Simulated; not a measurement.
MgO2H2 (P-3m1, No. 164), treated with r²SCAN (plane waves, PAW).

Run with plane-wave cutoff 560 eV, 12×12×8 k mesh (along the axes of the cell as run), Fermi–Dirac smearing 0.01 eV, scalar-relativistic PAW data made under PBE.

Computed at the level's own relaxed cell.

```yaml
crystal:
  lattice:
    - [1.57219, -2.72310, 0.00000]
    - [1.57219, 2.72310, 0.00000]
    - [0.00000, 0.00000, 4.67808]
  atoms:
    - { symbol: Mg, position: [0.00000, 0.00000, 0.00000] }
    - { symbol: H, position: [0.33333, 0.66667, 0.42680] }
    - { symbol: H, position: [0.66667, 0.33333, 0.57320] }
    - { symbol: O, position: [0.33333, 0.66667, 0.22161] }
    - { symbol: O, position: [0.66667, 0.33333, 0.77839] }
```

### Question
List the 11 lowest band energies at Γ above −25 eV (eV, relative to the valence band maximum), grouping those that round alike.

### Answer
At Γ: -19.25, -18.00, -6.99, -3.31, -0.72 (×2), 0.00 (×2), 5.19, 9.28, 13.80.
